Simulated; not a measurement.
Input and output of a self-consistent single point for MgSe (F-43m, 2 atoms in the cell) (unnamed code).

Method: PBEsol, PAW files made with PBE (plane waves; the unnamed code).

The change in words: lattice scaled by 0.98. Reference geometry:
```yaml
crystal:
  lattice:
    - [0.00000, 2.96893, 2.96893]
    - [2.96893, 0.00000, 2.96893]
    - [2.96893, 2.96893, 0.00000]
  atoms:
    - { symbol: Mg, position: [0.00000, 0.00000, 0.00000] }
    - { symbol: Se, position: [0.25000, 0.25000, 0.25000] }
```

Reference input (self-consistent single point, DFT, PBEsol, plane waves, PAW files made with PBE): kpoints.mp_grid.grid = 7 7 7; hamiltonian.xc = pbesol; hamiltonian.pseudopotentials = {kind: paw} (the program's default PAW files); scf.occupations.method = fermi_dirac; scf.occupations.width = 0.02 eV. This run's input differs from it in these lines:

Unnamed-code input:
```diff
@@ -3,8 +3,8 @@
   lattice:
-    - [0.00000000, 2.96893000, 2.96893000]
-    - [2.96893000, 0.00000000, 2.96893000]
-    - [2.96893000, 2.96893000, 0.00000000]
+    - [0.00000000, 2.90955100, 2.90955100]
+    - [2.90955100, 0.00000000, 2.90955100]
+    - [2.90955100, 2.90955100, 0.00000000]
   atoms:
     - { symbol: Mg, position_ang: [0.00000000, 0.00000000, 0.00000000] }
-    - { symbol: Se, position_ang: [1.48446500, 1.48446500, 1.48446500] }
+    - { symbol: Se, position_ang: [1.45477550, 1.45477550, 1.45477550] }
 kpoints:
```

Log, with long lists cut:

```
SCF iter   1: F=—  HF=-7338.884672 eV  |F-HF|=—  |Δ(HF+E_count)|=         —  Δρ=4.41e-2  dr2=6.82e-1  ethr=3.10e-3  ⟨swp⟩=6.0  Hψ=1783  notcnv=0
all-band conjugate gradients solve this SCF's bands
preconditioner: auto → none
SCF iter   2: F=—  HF=-7338.666745 eV  |F-HF|=—  |Δ(HF+E_count)|=   2.18e-1  Δρ=1.66e-2  dr2=9.96e-2  ethr=2.62e-3  ⟨swp⟩=2.2  Hψ=708  notcnv=0
SCF iter   3: F=—  HF=-7338.662629 eV  |F-HF|=—  |Δ(HF+E_count)|=   4.12e-3  Δρ=3.79e-3  dr2=5.29e-3  ethr=3.83e-4  ⟨swp⟩=3.0  Hψ=654  notcnv=0
SCF iter   4: F=—  HF=-7338.662644 eV  |F-HF|=—  |Δ(HF+E_count)|=   1.46e-5  Δρ=7.23e-4  dr2=2.89e-4  ethr=2.04e-5  ⟨swp⟩=2.2  Hψ=665  notcnv=0
SCF iter   5: F=—  HF=-7338.662776 eV  |F-HF|=—  |Δ(HF+E_count)|=   1.32e-4  Δρ=1.61e-4  dr2=7.52e-6  ethr=1.11e-6  ⟨swp⟩=2.0  Hψ=634  notcnv=0
SCF iter   6: F=—  HF=-7338.662786 eV  |F-HF|=—  |Δ(HF+E_count)|=   1.02e-5  Δρ=2.34e-5  dr2=2.08e-7  ethr=2.89e-8  ⟨swp⟩=2.0  Hψ=420  notcnv=0
SCF iter   7: F=-7338.662786 eV  HF=-7338.662786 eV  |F-HF|=2.53e-9  |Δ(HF+E_count)|=   4.22e-8  Δρ=2.40e-6  dr2=1.80e-9  ethr=3.85e-10  ⟨swp⟩=5.1  Hψ=1610  notcnv=0
SCF 1 converged in 7 iterations: F = -7338.662786 eV  dr2 = 1.80e-9
Free energy (F): -7338.662786 eV
Internal energy: -7338.662786 eV  (E = F + TS)
E sigma→0 (E₀):  -7338.662786 eV
Fermi energy:    5.875128 eV
--- Forces (eV/Å), atoms counted from 1 ---
  atom   1  Mg     0.00000000    -0.00000000    -0.00000000
  atom   2  Se    -0.00000000    -0.00000000     0.00000000
--- Stress (GPa, compression-positive) ---
        3.231124      -0.000000      -0.000000
        0.000000       3.231124       0.000000
        0.000000       0.000000       3.231124
  P = ⅓ Tr σ = 3.2311 GPa (32.311 kbar)
  The stress holds the Pulay correction. Without it, at fixed plane waves, as pw.x and ABINIT print it: P = 3.2227 GPa
```

The run converged in 7 iterations. Against the reference run the free energy rises by 14.6 meV/atom, the pressure goes from -0.02 to 3.23 GPa and the gap on the mesh goes from 2.518 to 2.779 eV.

The starting cell comes from a database of computed structures (which also holds hypothetical and non-ambient phases and stackings), without a prior relaxation at this level. For this run, on top of that: lattice scaled by 0.98. With a pressure of about 3 GPa the cell is away from its equilibrium volume at this level. The unnamed code's pressure includes its estimate of the finite-basis (Pulay) stress.
